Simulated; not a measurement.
**TiS2: Ti → Sn**

Start from TiS2 in the CdI2 type structure (space group P-3m1, No. 164; a = 3.4104 Å, c = 5.7418 Å; layered, stacked along the Cartesian z axis).

Modification: every Ti is replaced by Sn, then cell and atoms are relaxed.

Level of theory: r2SCAN+rVV10, no spin-orbit coupling, earlier PAW set. k-mesh 10×10×6 (Γ-centred); smearing 0.05 eV (Fermi–Dirac), for the changed cell.

```csv
quantity,base,changed,shift
volume per atom,19.28 Å³,23.09 Å³,+3.81 Å³
density,3.22 g/cm³,4.38 g/cm³,+1.168 g/cm³
lattice parameter a,3.410 Å,3.661 Å,+0.251 Å
c/a ratio,1.684,1.630,-0.054
shortest interatomic distance,2.420 Å,2.572 Å,+0.152 Å
band gap,0.13 eV,1.76 eV,+1.63 eV
gap character,"indirect, Γ → L","indirect, Γ → L–M (33 % along)",–
smallest direct gap,0.61 eV,2.23 eV,+1.62 eV
width of the top valence band,2.64 eV,1.30 eV,-1.34 eV
```

Stability against distortions was not tested. The final runs are not spin-polarised. A zero or small gap of TiS2 can be the functional's error rather than a property of the material.
